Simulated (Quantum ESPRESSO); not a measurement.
# Short convergence ladders for a (100) slab of TiO2 (cut from a parent of space group no. 136; 6 atoms in the cell)

```
CELL_PARAMETERS angstrom
      4.57623     0.00000     0.00000
      0.00000     2.95112     0.00000
      0.00000     0.00000    18.07281
ATOMIC_POSITIONS crystal
  Ti 0.00000 0.00000 0.56330
  Ti 0.50000 0.50000 0.43670
  O  0.30500 0.00000 0.38732
  O  0.19500 0.50000 0.51393
  O  0.80500 0.50000 0.61268
  O  0.69500 0.00000 0.48607
```

Base method: PBE, PseudoDojo standard norm-conserving (PBE) pseudopotentials (plane waves; Quantum ESPRESSO).

Base settings: ecutwfc = 85 Ry; occupations = smearing; smearing = fd; degauss = 0.0036749 Ry; mixing_mode = local-TF; potentials = {Ti: Ti.upf, O: O.upf}; K_POINTS = automatic 3 4 1 0 0 0; conv_thr = 1e-10 Ry; mixing_beta = 0.4.

The count of work is k-points × plane waves × bands × iterations; it is no time. Core times come from one kind of shared machine, to one figure; runs under 30 s give none.

**The vacuum**

The mesh stays at the base's, so the ladder's end is converged at best in this setting alone.

Only quantities that move along the ladder and can be compared are tabulated; the gap is left out on so coarse a mesh.

```tsv
vacuum between outermost atoms (Å)	free energy less the last step's (meV/atom)	largest difference of a force vector from the last step's (eV/Å)
3.0	-12.42	0.093
5.0	-0.75	0.004
14.0	0.02	0.002
30.0	0.00	0.000
```

Smallest vacuum between outermost atoms (Å) that holds the forces within 0.02 eV/Å of the last step, with all finer ones: 5.0; the step before is off by 0.093 eV/Å.

Smallest vacuum between outermost atoms (Å) that holds the free energy within 0.5 meV/atom of the last step, with all finer ones: 14.0; the step before is off by 0.75 meV/atom.

**The plane-wave cutoff**

The mesh stays at the base's, so the ladder's end is converged at best in this setting alone.

Only quantities that move along the ladder and can be compared are tabulated; the gap is left out on so coarse a mesh.

| ecutwfc | free energy less the last step's (meV/atom) | largest difference of a force vector from the last step's (eV/Å) | count of work / last | core time / last (rough) |
|---|---|---|---|---|
| 42 Ry | 1812.81 | 0.256 | 0.091 | – |
| 59 Ry | 124.17 | 0.083 | 0.18 | 0.2 |
| 85 Ry | 0.44 | 0.001 | 0.34 | 0.3 |
| 170 Ry | 0.00 | 0.000 | 1.0 | 1 |

Coarsest ecutwfc that holds the forces within 0.01 eV/Å of the last step, with all finer ones: 85 Ry, at 0.34 of the last step's count of work and about 0.3 of the last step's time; the step before is off by 0.083 eV/Å.

Coarsest ecutwfc that holds the free energy within 1 meV/atom of the last step, with all finer ones: 85 Ry, at 0.34 of the last step's count of work and about 0.3 of the last step's time; the step before is off by 120 meV/atom.

On the base run: the starting cell has typed, rounded lattice constants, without a prior relaxation at this level. The slab is cut from that crystal, and its faces are unrelaxed. Its lattice was rescaled by up to half a per cent. Spin polarisation is off, though cut faces can carry moments; a gap of a slab can lie between surface states. In the base run, forces exceed 1 eV/Å.
